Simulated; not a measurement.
Results of PBE-D3(BJ) (plane waves, PAW) for PbI₂ (R-3m, No. 166).

Settings: plane-wave cutoff 500 eV, 8×8×8 k mesh, Fermi–Dirac smearing 0.05 eV, scalar-relativistic PAW data made under PBE.

Computed at the level's own relaxed cell.

What does this level give for the equilibrium volume per atom, lattice constant a and c axis length?


- equilibrium volume per atom = 42.21 Å³/atom
- lattice constant a = 4.553 Å
- c axis length = 21.157 Å

Spin–orbit coupling is not included; it can shift volumes and moduli of such heavy elements.

Computed values are for the static lattice.

The program is a first-principles code.
